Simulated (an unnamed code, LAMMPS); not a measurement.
Σ57 (227) [1-10] symmetric tilt, annealed from start 2, in Si (diamond structure). Cell 29.20 × 15.47 × 26.20 Å, Si576, 576 atoms. Prepared with modified Tersoff potential of Kumagai et al. (Si.tersoff.mod) run with LAMMPS: 40 ps at 1250 K, cooling over 40 ps and minimisation with the cell free along the normal, at the potential's lattice parameter; then scaled to the PBE one. 

Basis: localised support functions (accuracy medium) on a full density matrix. k-points: zone centre alone; occupations: Fermi-Dirac, 0.020 eV; spin polarisation not allowed. Spin-orbit coupling is left out.

Q: Give the energy, gap and bonding at the level the unnamed code with PBE, support functions at accuracy medium on the grid of 420 eV.

A: 
- energy over the perfect crystal(s), per atom: 80 meV/atom
- boundary energy (mean of two; the reference samples k-space alike but not identically): 0.81 J/m²
- electronic character of the cell: no gap resolved at this smearing
- coordination (neighbours within 2.819 Å): 96.5 % 4-fold, 3.5 % 5-fold
- Si-Si bonds, mean ± spread: 2.380 ± 0.048 Å
- bond angles, mean ± spread: 109.1° ± 8.7°
- pressure: -0.15 GPa
